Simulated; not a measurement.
MoS2, element substitutions

Take MoS2 in the 2H-MoS2 type structure (space group P6_3/mmc, No. 194; a = 3.1090 Å, c = 11.7086 Å; layered, stacked along the Cartesian z axis) as the base.

Each row replaces one element on all its sites; cell and atoms are relaxed.

Level of theory: Kohn–Sham DFT with the PBEsol-D3(BJ) functional, run with PAW and 420 eV plane waves, spin-orbit coupling left out, earlier PAW set.

Problem. Only one of these keeps a band gap. Which?
A) Mo → W
B) S → Ir
C) Mo → Ir

Solution. A, Mo → W. Computed: S → Ir: zero; Mo → Ir: zero; Mo → W: 0.66 eV

Spin-orbit coupling, missing from the scalar runs, can matter with W. Stability against distortions was not tested. As relaxed here, MoIr2 and IrS2 are hypothetical phases, not in the database extracts checked. The final runs are not spin-polarised. MoIr2 changed shape or symmetry markedly on relaxing and may have left the parent's structure type. IrS2 has a high density of states at the Fermi level and may be magnetic at this level.
